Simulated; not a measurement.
Base system: BN in the zinc blende structure (space group F-43m, No. 216; a = 3.606 Å).

The other end (x = 1) is BAs in the zinc blende structure (space group F-43m, No. 216): 13.55 Å³/atom, gap 1.08 eV.

Method: PBEsol (PAW, scalar-relativistic without spin-orbit coupling).

Base values:

* **Volume per atom**: 5.86 Å³

Perturbation: a fraction x = 0.5 of the N sites is given to As, ordered in a cell of 8 atoms (starting symmetry R3m) and fully relaxed.

Tabulated Pauling electronegativity and covalent radius: N 3.04, 0.71 Å; As 2.18, 1.19 Å.

Starting cell:

```
CELL_PARAMETERS angstrom
     -2.13295     0.00000    -2.13295
     -2.13295     2.13295     0.00000
      4.26591     6.39886    -6.39886
ATOMIC_POSITIONS crystal
  N  0.93750 0.93750 0.18750
  As 0.18750 0.18750 0.43750
  As 0.43750 0.43750 0.68750
  N  0.68750 0.68750 0.93750
  B  0.00000 0.00000 0.00000
  B  0.25000 0.25000 0.25000
  B  0.50000 0.50000 0.50000
  B  0.75000 0.75000 0.75000
```

Problem. How does this affect the mixing energy?

Solution. The mixing energy comes out as +0.70 eV/atom (to 0.01 eV only: unlike meshes or grids).

Problem. Predict the new volume per atom.

Solution. The volume per atom goes up by 3.75 Å³ to 9.61 Å³.

A case with no gap was solved on a k-mesh chosen for an insulator, which is coarse for it. These are small ordered cells, not random alloys; other orderings at the same x differ. No symmetry-breaking start was tried, so stability is untested. All final runs are without spin polarisation. Whether a small gap is open or closed can change with the level of theory.
